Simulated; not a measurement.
Li: strain along the normal

Li (bcc, Im-3m, 20.268 Å³/atom and stress up to 0.01 GPa in the relaxed cell) under an equal strain ε in the (001) plane with the normal axis free, as in a coherent film. PBE in a plane-wave DFT program (PAW, default set), 420 eV, 27×27×27 Γ-centred mesh, Fermi-Dirac smearing 0.10 eV.

Here s stands for strain and y for normal strain.

```
strain (%)  normal strain (%)
----------  -----------------
-1.50                    2.94
-1.00                    1.91
-0.50                    0.97
0.00                     0.00
0.50                    -0.87
1.00                    -1.70
1.50                    -2.49
3.00                        ?
```

Taking a straight line for y over the 7 complete rows: Means: s 0, y 0.109. About the means, the sum of products is -12.675 and the sum of squares of s is 7.0000; the slope is their ratio. Least squares gives y = 0.109 - 1.8107·s. Residuals (row less fit): 0.115, -0.010, -0.044, -0.109, -0.074, 0.002, 0.117; standard error 0.096 (degrees of freedom: 5). The slope, about -1.8, is the elastic response of the normal axis, −2C12/C11 for this plane.

Problem. Predict the withheld y at s = 3.00 from the fit, and compare with the calculation.

Solution. y = 0.109 - 1.8107 × 3.0 = -5.323%. The calculation gives -4.54%, 0.783% above the prediction (10.5 % of the range of y once this row is included). The row lies outside the fitted rows, so this is an extrapolation. From the scatter of the fitted rows alone, a prediction at this place has a standard error of 0.150%, so the miss is 5.2 times that.

A polynomial of degree 2 through the 12 other runs of the series gives -4.56 there, so most of the miss is curvature that the fit leaves out. In a metal these values are sensitive to mesh and smearing; energies are taken to zero smearing, stresses follow the free energy. Rows are the converged runs of the series near zero and its far end; series whose fitted rows scatter by over a few per cent of the range, as at a crossing or softening among them, aren't shown in this form, nor equations of state whose B0' disagrees with the runs' pressures. Most that stay on the fit to the last digits aren't either.
